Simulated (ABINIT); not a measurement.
# ABINIT run on CaAlSiH (P1, 4 atoms in the cell): self-consistent single point

Method: PBEsol, norm-conserving pseudopotentials (PseudoDojo nc-sr-04 PBEsol standard) (plane waves; ABINIT 10.0.3).

The input file:

```
# CaAlSiH, PseudoDojo nc-sr-04 PBEsol standard
pp_dirpath "./"
pseudos "Ca.upf, Al.upf, Si.upf, H.upf"
acell 4.1432800000 4.1432802295 4.6982300000 Angstrom
rprim
         1.0000000000    0.0000000000    0.0000000000
        -0.4999999723    0.8660254198    0.0000000000
         0.0000000000    0.0000000000    1.0000000000
natom 4
ntypat 4
znucl 20 13 14 1
typat 1 2 3 4
xcart
         2.0543397344    3.5846014022    4.6910135187
         2.0909766878    1.1812882422    2.1549794382
        -0.0077065008    2.3951787423    2.6650004941
         2.0773121503    1.2113644172    0.3867676901
      Angstrom
ecut 36
occopt 3
tsmear 0.02 eV
nband 14
kptopt 1
ngkpt 8 8 6
nshiftk 1
shiftk 0 0 0
nstep 100
tolvrs 1.0e-11
prtwf 0
prtden 0
```

The program printed (abridged):

```
 Symmetries : space group P1 (#  1); Bravais aP (primitive triclinic)

 -outvars: echo values of preprocessed input variables --------
            acell      7.8296644919E+00  7.8296649256E+00  8.8783680093E+00 Bohr
             ecut      3.60000000E+01 Hartree
              ixc     -116133
         kptrlatt        8    0    0      0    8    0      0    0    6
          kptrlen      5.32702081E+01
            natom           4
            nband          14
            ngfft          45      45      48
             nkpt         196
            nstep         100
             nsym           1
           ntypat           4
           occopt           3
            rprim      1.0000000000E+00  0.0000000000E+00  0.0000000000E+00
                      -4.9999997230E-01  8.6602541980E-01  0.0000000000E+00
                       0.0000000000E+00  0.0000000000E+00  1.0000000000E+00
          spgroup           1
           tolvrs      1.00000000E-11
           tsmear      7.34986508E-04 Hartree
            typat      1  2  3  4
             xred      9.9532499999E-01  9.9900099998E-01  9.9846400000E-01
                       6.6927500001E-01  3.2921600000E-01  4.5867900001E-01
                       3.3189899998E-01  6.6751799997E-01  5.6723500001E-01
                       6.7016799998E-01  3.3759799998E-01  8.2322000009E-02
            znucl       20.00000   13.00000   14.00000    1.00000

== DATASET  1 ==================================================================

 Real(R)+Recip(G) space primitive vectors, cartesian coordinates (Bohr,Bohr^-1):
 R(1)=  7.8296645  0.0000000  0.0000000  G(1)=  0.1277194  0.0737388  0.0000000
 R(2)= -3.9148322  6.7806889  0.0000000  G(2)=  0.0000000  0.1474776  0.0000000
 R(3)=  0.0000000  0.0000000  8.8783680  G(3)=  0.0000000  0.0000000  0.1126333
 Unit cell volume ucvol=  4.7135716E+02 bohr^3
 Angles (23,13,12)=  9.00000000E+01  9.00000000E+01  1.19999998E+02 degrees

 getcut: wavevector=  0.0000  0.0000  0.0000  ngfft=  45  45  48
         ecut(hartree)=     36.000   => boxcut(ratio)=   2.00167

12 -116133 2 -1 1746                          pspcod,pspxc,lmax,lloc,mmax
     nproj     2     2     2

12 -116133 2 -1 1876                          pspcod,pspxc,lmax,lloc,mmax
     nproj     2     2     2

12 -116133 2 -1 1510                          pspcod,pspxc,lmax,lloc,mmax
     nproj     2     2     2

12 -116133 1 -1 1180                          pspcod,pspxc,lmax,lloc,mmax
     nproj     2     1     0

   3.84597040E+02                                ecore*ucvol(ha*bohr**3)

_setup2: Arith. and geom. avg. npw (full set) are    4862.451    4862.433

--- !BeginCycle
solver: {iscf: 7, nstep: 100, nline: 4, wfoptalg: 0, }
tolerances: {tolvrs: 1.00E-11, }
...

     iter   Etot(hartree)      deltaE(h)  residm     vres2
 ETOT  1  -45.790554037594    -4.579E+01 5.211E-02 1.025E+02
 ETOT  2  -45.828574661310    -3.802E-02 1.988E-02 1.173E+01
 ETOT  3  -45.829700241606    -1.126E-03 1.232E-02 4.254E-01
 ETOT  4  -45.829737221803    -3.698E-05 5.603E-03 1.925E-02
 ETOT  5  -45.829739271406    -2.050E-06 6.882E-03 9.585E-04
 ETOT  6  -45.829739487865    -2.165E-07 2.324E-03 1.010E-04
   [... 2 lines left out ...]
 ETOT  9  -45.829739516266    -2.516E-10 1.326E-03 1.061E-07
 ETOT 10  -45.829739516310    -4.329E-11 1.490E-03 1.639E-09
 ETOT 11  -45.829739516315    -5.485E-12 1.381E-03 1.066E-09
 ETOT 12  -45.829739516316    -8.953E-13 1.346E-03 4.853E-11
 ETOT 13  -45.829739516316     4.050E-13 7.219E-04 8.644E-12

 At SCF step   13       vres2   =  8.64E-12 < tolvrs=  1.00E-11 =>converged.

 Cartesian components of stress tensor (hartree/bohr^3)
  sigma(1 1)=  6.61501554E-05  sigma(3 2)=  1.71964590E-06
  sigma(2 2)=  5.31832142E-05  sigma(3 1)= -7.42196143E-06
  sigma(3 3)=  6.97692896E-05  sigma(2 1)= -9.66198961E-06

 ----iterations are completed or convergence reached----

 reduced coordinates (array xred) for    4 atoms
       0.995324999993      0.999000999976      0.998463999996
       0.669275000007      0.329215999997      0.458679000006
       0.331898999981      0.667517999968      0.567235000011
       0.670167999985      0.337597999983      0.082322000009
 cartesian forces (eV/Angstrom) at end:
    1      0.06628237041124     0.00072339774573     0.03135381576882
    2     -0.27689308984655     0.17908135539680    -0.03765135521877
    3      0.22751772831757    -0.14367569812623    -0.00686218130760
    4     -0.01690700888225    -0.03612905501630     0.01315972075756
 frms,max,avg= 1.2574873E-01 2.7689309E-01  -3.138E-06 -5.759E-07  3.423E-06 e/A
 length scales=  7.829664491862  7.829664925555  8.878368009307 bohr
              =  4.143280000000  4.143280229500  4.698230000000 angstroms
 Fermi (or HOMO) energy (hartree) =   0.21095   Average Vxc (hartree)=  -0.34650
 Eigenvalues (hartree) for nkpt= 196  k points:
 kpt#   1, nband= 14, wtk=  0.00260, kpt=  0.0000  0.0000  0.0000 (reduced coord)
  -1.30151   -0.60855   -0.60502   -0.60495   -0.16056    0.03986    0.13376    0.16932
   0.17412    0.25995    0.29702    0.30121    0.33031    0.33141
      occupation numbers for kpt#   1
   2.00000    2.00000    2.00000    2.00000    2.00000    2.00000    2.00000    2.00000
   2.00000    0.00000    0.00000    0.00000    0.00000    0.00000
 prteigrs : prtvol=0 or 1, do not print more k-points.

--- !EnergyTerms
comment             : Components of total free energy in Hartree
kinetic             :  1.61785164073901E+01
hartree             :  9.94030745405290E+00
xc                  : -1.02329394531697E+01
Ewald energy        : -3.07905686705686E+01
psp_core            :  8.15935493821026E-01
local_psp           : -3.58848941797898E+01
non_local_psp       :  4.14390368356037E+00
internal            : -4.58297392647036E+01
'-kT*entropy'       : -2.51612064563272E-07
total_energy        : -4.58297395163157E+01
total_energy_eV     : -1.24709063418228E+03
band_energy         : -5.75296746515103E+00
...

-Cartesian components of stress tensor (GPa)         [Pressure= -1.8545E+00 GPa]
- sigma(1 1)=  1.94620444E+00  sigma(3 2)=  5.05937205E-02
- sigma(2 2)=  1.56470392E+00  sigma(3 1)= -2.18361607E-01
- sigma(3 3)=  2.05268302E+00  sigma(2 1)= -2.84265501E-01

 Calculation completed.
```

The run converged in 13 iterations.

The starting cell comes from a database of computed structures (which also holds hypothetical and non-ambient phases and stackings), without a prior relaxation at this level. Its atoms were displaced at random from the sites of space group no. 156.

Cost on one core of a shared machine: roughly 6 min.
